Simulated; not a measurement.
Start of a relaxation of a (7,7) silicon nanotube:

```
CELL_PARAMETERS angstrom
     26.50000     0.00000     0.00000
      0.00000    26.50000     0.00000
      0.00000     0.00000     3.87000
ATOMIC_POSITIONS crystal
  Si 0.77045 0.54076 0.50000
  Si 0.77722 0.58551 0.00000
  Si 0.72598 0.65407 0.00000
  Si 0.71266 0.69732 0.50000
  Si 0.63675 0.73686 0.50000
  Si 0.60599 0.77005 0.00000
  Si 0.52044 0.77274 0.00000
  Si 0.47832 0.78929 0.50000
  Si 0.40008 0.75459 0.50000
  Si 0.35495 0.75124 0.00000
  Si 0.29951 0.68603 0.00000
  Si 0.26030 0.66342 0.50000
  Si 0.23865 0.58062 0.50000
  Si 0.21314 0.54324 0.00000
  Si 0.22955 0.45924 0.00000
  Si 0.22278 0.41449 0.50000
  Si 0.27402 0.34593 0.50000
  Si 0.28734 0.30268 0.00000
  Si 0.36325 0.26314 0.00000
  Si 0.39401 0.22995 0.50000
  Si 0.47956 0.22726 0.50000
  Si 0.52168 0.21071 0.00000
  Si 0.59992 0.24541 0.00000
  Si 0.64505 0.24876 0.50000
  Si 0.70049 0.31397 0.50000
  Si 0.73970 0.33658 0.00000
  Si 0.76135 0.41938 0.00000
  Si 0.78686 0.45676 0.50000
```

Computed with PBE (plane waves to 420 eV, PAW). Mesh 1×1×18. No spin polarisation. It repeats along c; a and b span vacuum. A hypothetical model, rolled from the flat sheet. Fermi–Dirac width 0.05 eV. Atoms and the period are free.

Q: What does it relax into, and how much energy is released?

A: The free energy falls by 0.058 eV a period.

```
CELL_PARAMETERS angstrom
     26.50000     0.00000     0.00000
      0.00000    26.50000     0.00000
      0.00000     0.00000     3.85728
ATOMIC_POSITIONS crystal
  Si 0.76954 0.54047 0.50000
  Si 0.77876 0.58590 0.00000
  Si 0.72529 0.65341 0.00000
  Si 0.71388 0.69834 0.50000
  Si 0.63641 0.73596 0.50000
  Si 0.60664 0.77150 0.00000
  Si 0.52052 0.77178 0.00000
  Si 0.47828 0.79088 0.50000
  Si 0.40057 0.75376 0.50000
  Si 0.35422 0.75265 0.00000
  Si 0.30030 0.68549 0.00000
  Si 0.25903 0.66438 0.50000
  Si 0.23959 0.58048 0.50000
  Si 0.21157 0.54355 0.00000
  Si 0.23046 0.45953 0.00000
  Si 0.22124 0.41410 0.50000
  Si 0.27471 0.34659 0.50000
  Si 0.28612 0.30166 0.00000
  Si 0.36359 0.26404 0.00000
  Si 0.39336 0.22850 0.50000
  Si 0.47948 0.22822 0.50000
  Si 0.52172 0.20912 0.00000
  Si 0.59943 0.24624 0.00000
  Si 0.64578 0.24735 0.50000
  Si 0.69970 0.31451 0.50000
  Si 0.74097 0.33562 0.00000
  Si 0.76041 0.41952 0.00000
  Si 0.78843 0.45645 0.50000
```
